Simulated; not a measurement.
FeAgO2: magnetic orders

Base system: FeAgO₂ (space group R-3m, No. 166; ferromagnetic).

```cif
data_Ag3Fe3O6
_chemical_formula_sum 'Fe3 Ag3 O6'
_space_group_name_H-M_alt 'R-3m :H'
_space_group_IT_number 166
_space_group_name_Hall '-R 3 2"'
_cell_length_a 3.05022
_cell_length_b 3.05022
_cell_length_c 18.56389
_cell_angle_alpha 90.000
_cell_angle_beta 90.000
_cell_angle_gamma 120.000
loop_
_atom_site_label
_atom_site_type_symbol
_atom_site_symmetry_multiplicity
_atom_site_Wyckoff_symbol
_atom_site_fract_x
_atom_site_fract_y
_atom_site_fract_z
_atom_site_occupancy
Fe1 Fe 3 b 0.00000 0.00000 0.50000 1
Ag1 Ag 3 a 0.00000 0.00000 0.00000 1
O1 O 6 c 0.00000 0.00000 0.11109 1
```
(The calculation used a cell of 4 atoms; values per cell refer to that cell.)

Each order is relaxed in cell and atoms; arrows give the starting signs on the magnetic atoms.

Level of theory: PBEsol+U (U_eff on d states: Fe 5.30 eV), spin-orbit coupling left out.

Q: Only one of these has no band gap. Which?
(A) non-magnetic
(B) ↑↓ start, q = (0, 0, 1/2), 8 atoms
(C) ↑↓ start, q = (0, 1/2, 1/2), 8 atoms

A: A, non-magnetic. Computed: non-magnetic: zero; ↑↓ start, q = (0, 1/2, 1/2), 8 atoms: 1.26 eV; ↑↓ start, q = (0, 0, 1/2), 8 atoms: 1.28 eV

The magnetic state is the one reached from the starting moments; the real material's order can differ, and small cells can't hold many antiferromagnetic ones. Whether these cells are dynamically stable was not tested. Where the two band edges lie in opposite spin channels, the gap is a spin-flip gap. Spin-polarised in the final run: base, ↑↓ start, q = (0, 1/2, 1/2), 8 atoms and ↑↓ start, q = (0, 0, 1/2), 8 atoms; the other runs are not. The U values are a database's picks, fitted on other projectors than the ortho-atomic ones used here.
